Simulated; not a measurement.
Band offset of AlAs/GaP (110) on AlAs by the potential line-up, from a (110) superlattice of 7 layers of AlAs and 7 of GaP (both in the zinc blende type), in-plane lattice that of AlAs; the cell holds Al7As7Ga7P7. The bulk GaP behind the band edges is stretched in plane to the lattice of AlAs as well and relaxed along the normal, so its edges and gap aren't those of unstrained GaP. Offsets are the edge of GaP less that of AlAs.

Levels used, each named beside its values: PBE (plane waves to 420 eV, PAW); HSE06 (plane waves to 420 eV, PAW). Geometries and values that name no level are of the first. Scalar-relativistic, without spin–orbit coupling; PBE gaps are too small against experiment. Its k-point mesh 6×4×1, Fermi–Dirac width 0.01 eV. HSE06 ran on meshes of its own (5×4×5); its edges and gaps are taken over the mesh and over extra points off it, mostly where PBE has its edges.

```csv
quantity (eV),AlAs,GaP
valence edge over the bulk's mean potential (HSE06),0.611,2.639
conduction edge over the same (HSE06),2.743,4.266
```

In the superlattice the mean electrostatic potential energy in GaP lies -1.765 eV against that in AlAs (PBE).

**Question.** Work out the offsets and the type of alignment.

**Answer.** Valence: 2.639 − (0.611) + (-1.765) = +0.26 eV. Conduction: 4.266 − (2.743) + (-1.765) = -0.24 eV. The junction is type I (straddling).
